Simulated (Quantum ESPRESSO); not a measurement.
Output of a Quantum ESPRESSO run (abridged):

```
     file Y.pz-spn-kjpaw_psl.1.0.0.UPF: wavefunction(s)  4S 4P renormalized
     file Cu.pz-dn-kjpaw_psl.1.0.0.UPF: wavefunction(s)  4S 3D renormalized
     file O.pz-n-kjpaw_psl.1.0.0.UPF: wavefunction(s)  2S 2P renormalized
     Message from routine setup:
     using ibrav=0 with symmetry is DISCOURAGED, use correct ibrav instead
     G-vector sticks info
     --------------------
     sticks:   dense  smooth     PW     G-vecs:    dense   smooth      PW
     Sum        2229    1265    401                52711    22803    4073

     bravais-lattice index     =            0
     lattice parameter (alat)  =      11.3910  a.u.
     unit-cell volume          =     413.2677 (a.u.)^3
     number of atoms/cell      =            4
     number of atomic types    =            3
     number of electrons       =        34.00
     number of Kohn-Sham states=           25
     kinetic-energy cutoff     =      55.0000  Ry
     charge density cutoff     =     385.0000  Ry
     scf convergence threshold =      1.0E-10
     mixing beta               =       0.7000
     number of iterations used =            8  plain     mixing
     Exchange-correlation= SLA  PZ   NOGX NOGC
                           (   1   1   0   0   0   0   0)

     crystal axes: (cart. coord. in units of alat)
               a(1) = (   0.292862   0.169084   0.941086 )
               a(2) = (  -0.292862   0.169084   0.941086 )
               a(3) = (   0.000000  -0.338168   0.941086 )

     reciprocal axes: (cart. coord. in units 2 pi/alat)
               b(1) = (  1.707289  0.985704  0.354201 )
               b(2) = ( -1.707289  0.985704  0.354201 )
               b(3) = (  0.000000 -1.971408  0.354201 )

     ./Y.pz-spn-kjpaw_psl.1.0.0.UPF
     Pseudo is Projector augmented-wave + core cor, Zval = 11.0
     Shape of augmentation charge: PSQ
     Using radial grid of 1223 points,  6 beta functions with:
     Q(r) pseudized with 0 coefficients

     ./Cu.pz-dn-kjpaw_psl.1.0.0.UPF
     Pseudo is Projector augmented-wave + core cor, Zval = 11.0
     Shape of augmentation charge: PSQ
     Using radial grid of 1199 points,  6 beta functions with:
     Q(r) pseudized with 0 coefficients

     ./O.pz-n-kjpaw_psl.1.0.0.UPF
     Pseudo is Projector augmented-wave + core cor, Zval =  6.0
     Shape of augmentation charge: PSQ
     Using radial grid of 1095 points,  4 beta functions with:
     Q(r) pseudized with 0 coefficients

     atomic species   valence    mass     pseudopotential
     Y                11.00    88.90580     Y ( 1.00)
     Cu               11.00    63.54600     Cu( 1.00)
     O                 6.00    15.99900     O ( 1.00)

     12 Sym. Ops., with inversion, found

   Cartesian axes

     site n.     atom                  positions (alat units)
         1        Y      tau(   1) = (   0.0000000  -0.0000000   1.4116288  )
         2        Cu     tau(   2) = (   0.0000000   0.0000000   0.0000000  )
         3        O      tau(   3) = (   0.0000000  -0.0000000   0.3005047  )
         4        O      tau(   4) = (   0.0000000  -0.0000000   2.5227528  )

     number of k points=    32
                       cart. coord. in units 2pi/alat
        k(    1) = (   0.0000000   0.0000000   0.0000000), wk =   0.0092593
        k(    2) = (   0.0000000  -0.3285680   0.0590335), wk =   0.0555556
        k(    3) = (   0.0000000  -0.6571360   0.1180669), wk =   0.0555556
   [... 29 lines left out ...]

     Dense  grid:    52711 G-vectors     FFT dimensions: (  72,  72,  72)

     Smooth grid:    22803 G-vectors     FFT dimensions: (  54,  54,  54)

     Initial potential from superposition of free atoms

     starting charge      33.9964, renormalised to      34.0000

     Self-consistent Calculation

     iteration #  1     ecut=    55.00 Ry     beta= 0.70
     Davidson diagonalization with overlap
     ethr =  1.00E-02,  avg # of iterations =  2.5

     total energy              =    -564.10109625 Ry
     estimated scf accuracy    <       1.18223147 Ry

     iteration #  2     ecut=    55.00 Ry     beta= 0.70
     Davidson diagonalization with overlap
     ethr =  3.48E-03,  avg # of iterations =  4.2

     total energy              =    -564.07038570 Ry
     estimated scf accuracy    <       3.61334007 Ry

     iteration #  3     ecut=    55.00 Ry     beta= 0.70
     Davidson diagonalization with overlap
     ethr =  3.48E-03,  avg # of iterations =  3.9

     total energy              =    -564.70506275 Ry
     estimated scf accuracy    <       0.12405101 Ry

   [... 7 blocks of this kind left out ...]

     iteration # 11     ecut=    55.00 Ry     beta= 0.70
     Davidson diagonalization with overlap
     ethr =  9.22E-12,  avg # of iterations =  4.2

     total energy              =    -564.76692150 Ry
     estimated scf accuracy    <          8.6E-10 Ry

     iteration # 12     ecut=    55.00 Ry     beta= 0.70
     Davidson diagonalization with overlap
     ethr =  2.53E-12,  avg # of iterations =  1.0

     End of self-consistent calculation

          k = 0.0000 0.0000 0.0000 (  2863 PWs)   bands (ev):

   -33.3829 -13.9842 -13.2141 -13.2141 -10.2374  -8.7890   1.4455   3.1499
     3.1499   4.5119   5.0554   5.4499   5.4499   6.3567   6.3567   6.7504
     6.7504  10.1121  12.2636  12.2636  13.2744  14.1883  16.1940  16.3384
    16.3384

          k = 0.0000-0.3286 0.0590 (  2840 PWs)   bands (ev):

   -33.3638 -13.8937 -13.6205 -13.2576  -9.8075  -8.9979   1.7139   3.0967
     3.3419   4.4416   4.7464   5.1887   5.6868   6.3455   6.4308   6.8576
     6.8675  10.5056  11.9238  12.6595  13.0731  14.3457  16.3337  16.5290
    16.7622

   [... 30 blocks of this kind left out ...]

     highest occupied, lowest unoccupied level (ev):     7.4414   10.0531

!    total energy              =    -564.76692150 Ry
     estimated scf accuracy    <          6.1E-11 Ry

     The total energy is the sum of the following terms:
     one-electron contribution =     -95.80791171 Ry
     hartree contribution      =      75.70227478 Ry
     xc contribution           =     -76.46675836 Ry
     ewald contribution        =    -171.95843128 Ry
     one-center paw contrib.   =    -296.23609493 Ry

     convergence has been achieved in  12 iterations

     Forces acting on atoms (cartesian axes, Ry/au):

     atom    1 type  1   force =     0.00000000    0.00000000    0.00000000
     atom    2 type  2   force =     0.00000000    0.00000000    0.00000000
     atom    3 type  3   force =     0.00000000   -0.00000000   -0.00390478
     atom    4 type  3   force =     0.00000000    0.00000000    0.00390478

     Total force =     0.005522     Total SCF correction =     0.000011

          total   stress  (Ry/bohr**3)                   (kbar)     P=      -59.42
  -0.00033999   0.00000000   0.00000000          -50.01        0.00        0.00
   0.00000000  -0.00033999  -0.00000000            0.00      -50.01       -0.00
   0.00000000  -0.00000000  -0.00053186            0.00       -0.00      -78.24

   JOB DONE.
```

Q: Reconstruct the input of this run.

A: Other spellings and defaults could give the same log, and not every line can be read from it. The input that was run (DFT, LDA (PZ), plane waves, PSlibrary PAW (LDA) pseudopotentials):

```fortran
&control
   calculation = 'scf'
   prefix = 'run'
   outdir = './work'
   pseudo_dir = './'
   tprnfor = .true.
   tstress = .true.
/
&system
   ibrav = 0
   celldm(1) = 11.3910031389
   nat = 4
   ntyp = 3
   ecutwfc = 55
   ecutrho = 385
   occupations = 'fixed'
   nbnd = 25
/
&electrons
   conv_thr = 1e-10
/
ATOMIC_SPECIES
Y     88.9058  Y.pz-spn-kjpaw_psl.1.0.0.UPF
Cu    63.5460  Cu.pz-dn-kjpaw_psl.1.0.0.UPF
O     15.9990  O.pz-n-kjpaw_psl.1.0.0.UPF
CELL_PARAMETERS alat
   0.2928618829     0.1690838869     0.9410858392
  -0.2928618829     0.1690838869     0.9410858392
   0.0000000000    -0.3381677739     0.9410858392
ATOMIC_POSITIONS crystal
Y     0.5000000000    0.5000000000    0.5000000000
Cu    0.0000000000    0.0000000000    0.0000000000
O     0.1064390000    0.1064390000    0.1064390000
O     0.8935610000    0.8935610000    0.8935610000
K_POINTS automatic
6 6 6  0 0 0
```

The starting cell comes from a database of computed structures (which also holds hypothetical and non-ambient phases and stackings), without a prior relaxation at this level. With a pressure of about -6 GPa the cell is away from its equilibrium volume at this level.
